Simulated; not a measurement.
MgCO3 (R-3c, No. 167), treated with r²SCAN+rVV10 (plane waves, PAW).

Run with plane-wave cutoff 560 eV, 10×10×10 k mesh, Fermi–Dirac smearing 0.01 eV, scalar-relativistic PAW data made under PBE.

Energies at three volumes about the minimum:

| V (Å³/atom) | E − E_lowest (meV/atom) |
|---|---|
| 8.988 | 1.40 |
| 9.172 | 0.00 |
| 9.355 | 1.30 |

### Question
Fit a parabola by hand: where is the minimum, and what is the bulk modulus?

### Answer
Slopes: (0.00 − 1.40)/(9.172 − 8.988) = -7.609 and (1.30 − 0.00)/(9.355 − 9.172) = 7.104 meV/Å³. Curvature E″ = 2 × (7.104 − (-7.609))/(9.355 − 8.988) = 80.180 meV/Å⁶. From the middle of the first interval, the slope vanishes at V0 = 9.0800 − (-7.609)/80.180 = 9.175 Å³/atom. B = V0 E″ = 9.175 × 80.180 meV/Å³ × 0.1602 GPa per meV/Å³ = 118 GPa. The full Birch–Murnaghan fit to all volumes gives V0 = 9.172 Å³/atom and B0 = 117 GPa.

Shape and atoms are relaxed at each volume.

Note: the bulk modulus comes from volumes at which shape and atoms were relaxed.
